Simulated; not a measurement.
A geometry from early in the relaxation of a constructed model of the (0001) surface of hcp Ti, a layer of W in place of the third plane (bottom of the slab: a bare face, its two planes held).

```xyz
6
Lattice="2.9386 0.0000 0.0000 -1.4693 2.5449 0.0000 0.0000 0.0000 28.0000" Properties=species:S:1:pos:R:3 pbc="T T T"
Ti     1.4693     0.8483     8.1736
Ti     0.0000     1.6966    10.4993
Ti     1.4693     0.8483    12.8583
W      0.0000     1.6966    15.2148
Ti     1.4693     0.8483    17.5561
Ti     0.0000     1.6966    19.6389
```

Set-up: 6 atoms, 11.7 Å thick at the start; mesh 15x15x1; 0.1 eV smearing; dipole correction on; one frame; symmetry of the start imposed; no spin, no spin-orbit, no U.

### Question
Which of the free atoms feel forces over three tenths of the largest in PBE, and what are they? Held atoms (counted from 1): 1, 2.

### Answer


```json
[
 {"atom": "Ti6", "Fx (eV/Å)": "0.00", "Fy": "0.00", "Fz": "0.55"},
 {"atom": "Ti5", "Fx (eV/Å)": "0.00", "Fy": "0.00", "Fz": "-0.49"}
]
```
